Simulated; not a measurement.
**Effect of uniaxial strain ε_zz = +0.50 % on HgS**

Consider HgS in the zinc blende structure (space group F-43m, No. 216; a = 5.992 Å). Axes: x, y, z lie along the cube axes.

Now apply this change: the cell is stretched by 0.50 % along z with no lateral relaxation; the atoms relax in the strained cell.

The values are results of PBE/PAW, scalar-relativistic without spin-orbit coupling, not measurements. Settings: 10×10×10 k-points, 0.05 eV Fermi–Dirac smearing.

```json
[
 {"quantity": "volume per atom", "base": "26.89 Å³", "changed": "27.02 Å³", "shift": "+0.13 Å³"},
 {"quantity": "space group", "base": "F-43m (No. 216)", "changed": "I-4m2 (No. 119)", "shift": "–"},
 {"quantity": "energy relative to the base (free energy F)", "base": "0 meV/atom", "changed": "+0.1 meV/atom", "shift": "+0.1 meV/atom"},
 {"quantity": "pressure (mean of the normal stresses, compression positive)", "base": "0.0 GPa", "changed": "-0.2 GPa", "shift": "-0.2 GPa"},
 {"quantity": "band gap", "base": "zero", "changed": "zero", "shift": "–"},
 {"quantity": "stress (xx, yy, zz, yz, xz, xy; compression positive) (rough)", "base": "–", "changed": "(-0.2, -0.2, -0.3, 0.0, 0.0, 0.0) GPa", "shift": "–"}
]
```

Final structure:

```
HgS
1.0
    0.00000     2.99579     3.01077
    2.99579     0.00000     3.01077
    2.99579     2.99579     0.00000
Hg S
1 1
Direct
  0.00000   0.00000   0.00000
  0.25000   0.25000   0.25000
```

A case with no gap was solved on a k-mesh chosen for an insulator, which is coarse for it. Without a gap, meshes like the base's 10×10×10 leave anisotropic stresses uncertain by several tenths of a GPa, and small strain energies with them. Spin-orbit coupling, missing from the scalar runs, can matter with Hg. Whether these cells are dynamically stable was not tested. All final runs are without spin polarisation. A zero or small gap of HgS can be the functional's error rather than a property of the material.
